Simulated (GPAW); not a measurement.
# A self-consistent single point of CoAl (P1, 2 atoms in the cell) with GPAW

Method: PBE, GPAW PAW datasets PBE (gpaw-data 1.0.1) (plane waves; GPAW).

This input was run:

```python
from ase import Atoms
from ase.units import GPa
from gpaw import GPAW, PW

atoms = Atoms(['Al', 'Co'],
              cell=[[2.860000, 0.000000, 0.000000],
                    [0.000000, 2.860000, 0.000000],
                    [0.000000, 0.000000, 2.860000]],
              scaled_positions=[[0.499132, 0.501521, 0.490224],
                                [0.000868, -0.001521, 0.009776]],
              pbc=True)

calc = GPAW(mode=PW(800),
            xc='PBE',
            kpts={'size': (8, 8, 8), 'gamma': True},
            occupations={'name': 'methfessel-paxton', 'width': 0.136, 'order': 0},
            nbands=-6,
            convergence={'density': 1e-05, 'energy': 1e-05},
            symmetry={'symmorphic': False, 'tolerance': 0.0005},
            maxiter=150,
            txt='-')

atoms.calc = calc

energy = atoms.get_potential_energy()
print('Energy (eV):', round(energy, 6))
forces = atoms.get_forces()
print('Forces (eV/Ang):')
print(forces.round(5))
stress = atoms.get_stress()
print('Stress (GPa, Voigt):', (stress / GPa).round(4))
```

The program printed (abridged):

```
Input parameters:
  convergence: {density: 1e-05,
                energy: 1e-05}
  kpts: {gamma: True,
         size: (8, 8, 8)}
  maxiter: 150
  mode: {ecut: 800.0,
         name: pw}
  nbands: -6
  occupations: {name: methfessel-paxton,
                order: 0,
                width: 0.136}
  symmetry: {symmorphic: False,
             tolerance: 0.0005}
  xc: PBE

species:
  Al:
    name: Aluminium
    Z: 13.0
    valence: 3
    core: 10
    charge: 0.0
    file: Al.PBE.gz

    # Using partial waves for Al as LCAO basis

  Co:
    name: Cobalt
    Z: 27.0
    valence: 9
    core: 18
    charge: 0.0
    file: Co.PBE.gz

    # Using partial waves for Co as LCAO basis

Reference energy: -44506.133171  # eV

Spin-paired calculation

Convergence criteria:
 Maximum [total energy] change in last 3 cyles: 1e-05 eV / valence electron
 Maximum integral of absolute [dens]ity change: 1e-05 electrons / valence electron
 Maximum integral of absolute [eigenst]ate change: 4e-08 eV^2 / valence electron
 Maximum number of scf [iter]ations: 150

Symmetries present (total): 1
Symmetries with fractional translations: 0
512 k-points: 8 x 8 x 8 Monkhorst-Pack grid + [1/16,1/16,1/16]
260 k-points in the irreducible part of the Brillouin zone
       k-points in crystal coordinates                weights
   0:     0.00000000    0.00000000    0.00000000          1/512
   1:     0.00000000    0.00000000    0.12500000          2/512
   2:     0.00000000    0.00000000    0.25000000          2/512
   [... 7 lines left out ...]
          ...
 259:     0.50000000    0.50000000    0.50000000          1/512

Wave functions: Plane wave expansion
  Cutoff energy: 800.000 eV
  Number of coefficients (min, max): 1186, 1228
  Pulay-stress correction: 0.000000 eV/Ang^3 (de/decut=0.000000)

Occupation numbers: Methfessel-Paxton:
  width: 0.1360  # eV
  order: 0

Eigensolver

Densities:
  Coarse grid: 20*20*20 grid
  Fine grid: 40*40*40 grid
  Total Charge: 0.000000

Density mixing:
  Method: separate
  Backend: pulay
  Linear mixing parameter: 0.05
  old densities: 5
  Damping of long wavelength oscillations: 50

Hamiltonian:
  XC and Coulomb potentials evaluated on a 40*40*40 grid
  External potential:
    NoExternalPotential

XC parameters: PBE with 2 nearest neighbor stencil

Number of atoms: 2
Number of atomic orbitals: 13
Number of bands in calculation: 12
Number of valence electrons: 12
Bands to converge: occupied

Density initialized from atomic densities
  12 bands from LCAO basis set

Atomic positions and initial magnetic moments

Positions:
   0 Al     1.427518    1.434350    1.402041    ( 0.0000,  0.0000,  0.0000)
   1 Co     0.002482   -0.004350    0.027959    ( 0.0000,  0.0000,  0.0000)

Unit cell:
           periodic     x           y           z      points  spacing
  1. axis:    yes    2.860000    0.000000    0.000000    20     0.1430
  2. axis:    yes    0.000000    2.860000    0.000000    20     0.1430
  3. axis:    yes    0.000000    0.000000    2.860000    20     0.1430

  Lengths:   2.860000   2.860000   2.860000
  Angles:   90.000000  90.000000  90.000000

Effective grid spacing dv^(1/3) = 0.1430

     iter     time        total  log10-change:
                         energy   eigst   dens
iter:   1 --:--:--   -13.298997
iter:   2 --:--:--   -13.247746   -0.65  -1.27
iter:   3 --:--:--   -13.199270   -1.60  -1.29
iter:   4 --:--:--   -13.249262   -1.59  -1.33
iter:   5 --:--:--   -13.199047   -1.59  -1.53
iter:   6 --:--:--   -13.182898   -3.11  -1.91
iter:   7 --:--:--   -13.175535   -2.99  -2.06
iter:   8 --:--:--   -13.175545   -4.74  -2.93
iter:   9 --:--:--   -13.175489c  -4.79  -2.98
iter:  10 --:--:--   -13.175492c  -6.08  -3.54
iter:  11 --:--:--   -13.175493c  -7.18  -3.96
iter:  12 --:--:--   -13.175493c  -7.28  -4.05
iter:  13 --:--:--   -13.175492c  -7.37  -4.20
iter:  14 --:--:--   -13.175490c  -7.52c -4.27
iter:  15 --:--:--   -13.175490c  -8.23c -5.09c

Converged after 15 iterations.

Dipole moment: (-0.047337, 0.082944, -0.531276) |e|*Ang

Energy contributions relative to reference atoms: (reference = -44506.133171)

Kinetic:        +16.920394
Potential:      -12.052329
External:        +0.000000
XC:             -17.959511
Entropy (-ST):   -0.009719
Local:           -0.079184
SIC:             +0.000000
--------------------------
Free energy:    -13.180350
Extrapolated:   -13.175490

Showing only first 2 kpts
 Kpt  Band  Eigenvalues  Occupancy
  0     4      9.20348    2.00000
  0     5      9.20358    2.00000
  0     6     15.90716    0.00000
  0     7     15.90829    0.00000

  1     4      9.05283    2.00000
  1     5      9.21664    2.00000
  1     6     13.85604    0.00000
  1     7     16.31240    0.00000

Fermi level: 10.00949

No gap
No difference between direct/indirect transitions
Energy (eV): -13.17549

Forces in eV/Ang:
  0 Al    0.03636   -0.06371    0.40541
  1 Co   -0.03632    0.06364   -0.40494

Stress tensor:
     0.001085     0.000046    -0.000293
     0.000046     0.001104     0.000513
    -0.000293     0.000513     0.002227
Stress (GPa, Voigt): [ 0.1738  0.1769  0.3569  0.0823 -0.047   0.0074]
```

The run converged in 15 iterations. GPAW prints stress with tension positive.

The starting cell has typed, rounded lattice constants, without a prior relaxation at this level. Its atoms were displaced at random from the sites of space group no. 221. Spin polarisation is off.

Cost on one core of a shared machine: roughly 40 s.
